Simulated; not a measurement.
Pulling apart bcc Nb on a (111) plane

A periodic column of 13 atoms of bcc Nb on a (111) plane, 12.4 Å high with a cross-section of 18.99 Å², is opened rigidly by δ between two planes (Nb and Nb) that lie 0.96 Å apart in the crystal; no atom relaxes. E is the energy per area over the closed crystal. It reaches 5.18 J/m² at δ = 3.5 Å and 5.389 J/m² at 7 Å, which is taken as W, the work of separation into unrelaxed faces. Rose's binding relation, made for metals, has E = W·[1 - (1 + t)·exp(-t)] with t = δ/λ, so each row gives a t, and t should be a line through zero in δ. At large t a small error in W moves t much: 1 % in W is about 0.05 at t = 3. Calculation: PBE (plane waves to 420 eV, PAW). All rows share a 10×10×4 k mesh and Fermi-Dirac smearing of 0.1 eV (energies taken to zero smearing), without spin polarisation or spin-orbit coupling.

| δ (Å) | t | E (J/m²) |
|---|---|---|
| 0.30 | 0.36 | 0.282 |
| 0.45 | 0.56 | 0.586 |
| 0.60 | 0.76 | 0.958 |
| 0.80 | 1.04 | 1.511 |
| 1.00 | 1.34 | 2.078 |
| 1.70 | ? | ? |

The 5 complete rows are fitted with a straight line, t against δ. With u = δ - 0.63, the rows have u = -0.33000, -0.18000, -0.03000, 0.17000, 0.37000. Means: u 0, t 0.812. About the means, the sum of products is 0.43020 and the sum of squares of u is 0.30800; the slope is their ratio. Least squares gives t = 0.812 + 1.397·u. Residuals (row less fit): 0.009, -0.001, -0.010, -0.009, 0.011; standard error 0.012 (degrees of freedom: 3). The slope gives λ = 0.72 Å, and the line's value at δ = 0 is -0.07, where the relation has zero. The relation's largest opening stress is W/(e·λ) = 5.389/(2.718 × 0.72) × 10 = 28 GPa; the steepest step between computed openings has 28 GPa.

What does the fit predict for t at δ = 1.70, and how far is the calculated value from it?

u = 1.07000, so t = 0.812 + 1.397 × 1.07000 = 2.307. The calculation gives 2.39, 0.083 above the prediction (4.1 % of the range of t in the table). The row lies outside the fitted rows, so this is an extrapolation.

 Openings of 0.15, 1.3, 2.2 and 2.8 Å were run too and aren't shown. Only series are tabulated where E rises all the way to W of 0.6 J/m² or more and the shown t lie near a line through zero, so the table doesn't show how often the relation holds.

In energy, the predicted t means E = 5.389 × [1 - (1 + 2.31)·exp(-2.31)] = 3.62 J/m², against 3.72 J/m² from the run.

Each row is one calculation, so residuals can be the form's limits or numerical noise.
